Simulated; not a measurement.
The reference is Mg in the hcp (Mg type) structure (space group P6_3/mmc, No. 194; a = 3.1952 Å, c = 5.1966 Å; relaxed with 0.1 eV smearing). Axes: x lies along a and z along c of the hexagonal cell.

The values are results of PBE/PAW, no spin-orbit coupling, not measurements.

The change: a pure shear with ε_xz = ε_zx = 0.0171, atoms relaxed at fixed cell.

Problem. Estimate the effect on the energy relative to the base and stress.

Solution. The energy increases by 1.5 meV/atom; the stress (xx, yy, zz, yz, xz, xy; compression positive) comes out as (0.0, 0.0, 0.1, 0.0, -0.6, 0.0) GPa.

The cells carry an imposed strain or load. Whether these cells are dynamically stable was not tested.
